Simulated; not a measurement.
Relaxed 32-atom cells of Ga(As,Sb) in the zinc blende type, of low symmetry and near-random order, with the end members in the same type and cell. Left out are ordered and sheared cells and those that changed their type; one cell stands for each fraction.

The numbers are results of PBE (plane waves to 420 eV, PAW), not measurements. Spin–orbit coupling is left out; with elements this heavy it can move edges by tenths of an eV. The GaSb cell stopped at its starting volume with a pressure of -0.10 GPa left, so its volume is slightly too large.

```tsv
cell	fraction of Sb	volume (Å³/atom)
GaAs	0	23.70
Ga4As3Sb	0.2500	withheld
Ga8As5Sb3	0.3750	25.99
Ga2AsSb	0.5000	26.76
Ga8As3Sb5	0.6250	27.55
Ga4AsSb3	0.7500	28.36
GaSb	1	30.08
```

Question: Fit y = y0 + (y1 − y0) x − b x (1 − x), with y0 and y1 the end rows to the rows shown by least squares, with x the second column and y the third, and predict the withheld row.

Answer: The fit gives b = 0.54, with a root-mean-square miss of 0.015 on the rows shown. At x = 0.2500 it predicts 25.19; the run gives 25.23, a miss of -0.04. The bowing is small, and the slightly too large volume of GaSb inflates b noticeably, so b describes these rows rather than fully relaxed cells.
